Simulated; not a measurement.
Consider O vacancy in theta Al2O3, neutral cell. Computed with PBE, PAW (plane waves to 420 eV).

Cell of 120 host sites held at the relaxed PBE lattice; the Γ point alone; Fermi-Dirac width 0.01 eV, spin-restricted; finite-size errors left in. Energies are static. The host's phase is taken as given; its stability against other phases was not computed. The charge state is imposed; whether it is stable for some Fermi level was not computed. Forms of the defect that were not tried may lie lower. The start lies 0.48 eV above the lowest site run (PBE).

Barriers: single points on a 2×2×2 k-point mesh shifted by half a step at the bands' geometries (they differ from the bands' own by up to 0.34 eV, and are uncertain by about as much).

Relaxed starting cell (atoms counted from 1):

```
CELL_PARAMETERS angstrom
     11.93380     0.00000     0.00000
      0.00000     8.82269     0.00000
     -2.74920     0.00000    11.00407
ATOMIC_POSITIONS crystal
  Al 0.10058 0.99978 0.38911
  Al 0.08981 0.99977 0.89801
  Al 0.08891 0.33178 0.39714
  Al 0.08937 0.33338 0.89609
  Al 0.08891 0.66777 0.39714
  Al 0.08937 0.66616 0.89609
  Al 0.40891 0.16603 0.10203
  Al 0.40964 0.16646 0.60257
  Al 0.40954 0.49975 0.10164
  Al 0.40955 0.49975 0.60205
  Al 0.40891 0.83348 0.10204
  Al 0.40964 0.83305 0.60257
  Al 0.15643 0.17042 0.15614
  Al 0.15711 0.16560 0.65602
  Al 0.15717 0.49976 0.15749
  Al 0.15739 0.49977 0.65750
  Al 0.15643 0.82911 0.15613
  Al 0.15712 0.83394 0.65602
  Al 0.34152 0.99977 0.34277
  Al 0.34114 0.99976 0.84113
  Al 0.34156 0.33347 0.34173
  Al 0.34132 0.33299 0.84106
  Al 0.34156 0.66602 0.34174
  Al 0.34133 0.66653 0.84106
  O  0.15826 0.99977 0.05723
  O  0.15996 0.99977 0.55286
  O  0.15977 0.33407 0.05299
  O  0.15959 0.33333 0.55365
  O  0.15978 0.66546 0.05298
  O  0.15959 0.66620 0.55365
  O  0.33978 0.16697 0.44555
  O  0.33885 0.16624 0.94550
  O  0.33972 0.49976 0.44525
  O  0.33977 0.49976 0.94505
  O  0.33978 0.83255 0.44555
  O  0.33886 0.83327 0.94551
  O  0.17310 0.99976 0.78358
  O  0.17308 0.33377 0.28286
  O  0.17330 0.33337 0.78295
  O  0.17307 0.66576 0.28285
  O  0.17330 0.66616 0.78295
  O  0.32351 0.16425 0.21633
  O  0.32583 0.16646 0.71611
  O  0.32568 0.49976 0.21561
  O  0.32588 0.49976 0.71571
  O  0.32351 0.83529 0.21632
  O  0.32584 0.83307 0.71612
  O  0.49396 0.99976 0.12907
  O  0.49438 0.99975 0.62848
  O  0.49380 0.33255 0.12893
  O  0.49445 0.33313 0.62855
  O  0.49379 0.66697 0.12894
  O  0.49445 0.66638 0.62855
  O  0.00611 0.16385 0.37018
  O  0.00495 0.16637 0.87154
  O  0.00495 0.49977 0.37030
  O  0.00428 0.49977 0.87042
  O  0.00612 0.83569 0.37018
  O  0.00496 0.83317 0.87154
  Al 0.58985 0.16633 0.39747
  Al 0.58942 0.16634 0.89758
  Al 0.58926 0.49977 0.39736
  Al 0.58926 0.49977 0.89757
  Al 0.58985 0.83321 0.39746
  Al 0.58942 0.83320 0.89758
  Al 0.91009 0.99976 0.10226
  Al 0.91013 0.99976 0.60108
  Al 0.90873 0.33354 0.10145
  Al 0.90962 0.33303 0.60164
  Al 0.90873 0.66597 0.10145
  Al 0.90963 0.66649 0.60164
  Al 0.65750 0.99976 0.15845
  Al 0.65761 0.99977 0.65806
  Al 0.65730 0.33274 0.15856
  Al 0.65737 0.33307 0.65805
  Al 0.65730 0.66678 0.15856
  Al 0.65738 0.66645 0.65806
  Al 0.84342 0.16533 0.34158
  Al 0.84170 0.16620 0.84112
  Al 0.84207 0.49976 0.34111
  Al 0.84140 0.49976 0.84085
  Al 0.84343 0.83421 0.34158
  Al 0.84170 0.83332 0.84111
  O  0.65901 0.16634 0.05427
  O  0.65919 0.16652 0.55422
  O  0.65862 0.49977 0.05445
  O  0.65919 0.49977 0.55401
  O  0.65900 0.83318 0.05427
  O  0.65919 0.83300 0.55422
  O  0.83863 0.99976 0.44510
  O  0.84016 0.99976 0.94547
  O  0.84058 0.33277 0.44480
  O  0.83930 0.33309 0.94481
  O  0.84058 0.66676 0.44480
  O  0.83930 0.66643 0.94481
  O  0.67347 0.16645 0.28353
  O  0.67325 0.16617 0.78363
  O  0.67321 0.49977 0.28374
  O  0.67305 0.49977 0.78350
  O  0.67346 0.83307 0.28352
  O  0.67325 0.83336 0.78364
  O  0.82590 0.99976 0.21547
  O  0.82615 0.99976 0.71564
  O  0.82577 0.33316 0.21558
  O  0.82575 0.33306 0.71560
  O  0.82577 0.66636 0.21558
  O  0.82575 0.66647 0.71560
  O  0.99449 0.16714 0.12786
  O  0.99459 0.16662 0.62861
  O  0.99431 0.49976 0.12756
  O  0.99446 0.49976 0.62831
  O  0.99449 0.83237 0.12786
  O  0.99460 0.83290 0.62861
  O  0.50434 0.99977 0.37095
  O  0.50426 0.99977 0.87107
  O  0.50428 0.33280 0.37064
  O  0.50441 0.33293 0.87098
  O  0.50428 0.66674 0.37064
  O  0.50441 0.66661 0.87098
```

End state 1 differs by these moves (Å; atoms that move under 0.08 Å are left out):

```json
[
 {"atom": "1", "element": "Al", "Δx": "-0.15", "Δy": "0.00", "Δz": "0.09"},
 {"atom": "7", "element": "Al", "Δx": "-0.15", "Δy": "0.00", "Δz": "0.09"},
 {"atom": "42", "element": "O", "Δx": "-1.95", "Δy": "-1.43", "Δz": "0.73"}
]
```

### Question
Estimate the forward and backward barriers to end state 1 that PBE, PAW returns for this input.

### Answer
forward 3.99 eV, backward 3.99 eV; at the saddle point atom 42 has neighbours 2 Al at 1.72 Å. The saddle point's order was not checked, and it lies on a symmetry element of the cell, where a band can be held.
